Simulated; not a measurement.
Starting structure for F on the 1x1 (10-10) surface of wurtzite ZnO (cut with top plane O + Zn), one in a 2x1 cell, started at the site 'over O at depth 0.9 Å'.

Host crystal: wurtzite ZnO, with a band gap (PBE, scalar-relativistic without spin-orbit coupling).

```
CELL_PARAMETERS angstrom
      6.55898     0.00000     0.00000
      0.00000     5.29379     0.00000
      0.00000     0.00000    28.50000
ATOMIC_POSITIONS crystal
  O  0.25000 0.37743 0.33452
  O  0.75000 0.37743 0.33452
  Zn 0.25000 0.03125 0.34633
  Zn 0.75000 0.03125 0.34633
  O  0.00000 0.87215 0.36753
  O  0.50000 0.87215 0.36753
  Zn 0.00000 0.49479 0.36289
  Zn 0.50000 0.49479 0.36289
  O  0.00000 0.37176 0.43285
  O  0.50000 0.37176 0.43285
  Zn 0.00000 0.99599 0.43628
  Zn 0.50000 0.99599 0.43628
  O  0.25000 0.87015 0.46746
  O  0.75000 0.87015 0.46746
  Zn 0.25000 0.49048 0.46515
  Zn 0.75000 0.49048 0.46515
  O  0.25000 0.37015 0.53254
  O  0.75000 0.37015 0.53254
  Zn 0.25000 0.99048 0.53485
  Zn 0.75000 0.99048 0.53485
  O  0.00000 0.87176 0.56715
  O  0.50000 0.87176 0.56715
  Zn 0.00000 0.49599 0.56372
  Zn 0.50000 0.49599 0.56372
  O  0.00000 0.37215 0.63247
  O  0.50000 0.37215 0.63247
  Zn 0.00000 0.99479 0.63711
  Zn 0.50000 0.99479 0.63711
  O  0.25000 0.87743 0.66548
  O  0.75000 0.87743 0.66548
  Zn 0.25000 0.53125 0.65367
  Zn 0.75000 0.53125 0.65367
  F  0.50000 0.37215 0.68162
```

Level of theory: PBE (plane waves to 420 eV, PAW).

Model: 33-atom slab, 9.4 Å thick at the start under the adsorbate (thin: gaps and levels are the slab's own), 3x4x1 mesh, Fermi-Dirac 0.01 eV, dipole correction, 16 atoms held, the rest relaxed; held to the start's symmetry, so lower structures may exist; spin-polarised, no spin-orbit, no U, no dispersion correction. Held atoms (counted from 1): 1, 2, 3, 4, 5, 6, 7, 8, 9, 10, 11, 12, 13, 14, 15, 16.

**Question.** Which atoms move most when this structure relaxes, how far, and what energy is gained?

**Answer.** the energy falls by 5.53 eV. The run ends with a moment of 0.5 μB a cell, a value that depends on the mesh. At the end it is bonded to 2 Zn. In PBE it is, or lies within 0.03 eV of, the lowest of the starts that converged. Moves over a fifth of the largest (Å, atoms counted from 1):

```csv
atom,Δx,Δy,Δz
F33,0.00,0.36,0.88
Zn31,0.16,-0.23,0.33
Zn32,-0.16,-0.23,0.33
O26,0.00,-0.13,-0.23
O29,0.01,-0.15,-0.19
O30,-0.01,-0.15,-0.19
Zn23,0.00,-0.03,0.20
O25,0.00,-0.04,0.20
```

Path of the relaxation:

```csv
step,E − E_final (eV)
1,5.530
2,2.631
3,1.198
4,0.649
6,0.049
7,0.003
8,0.000
9,0.000
```
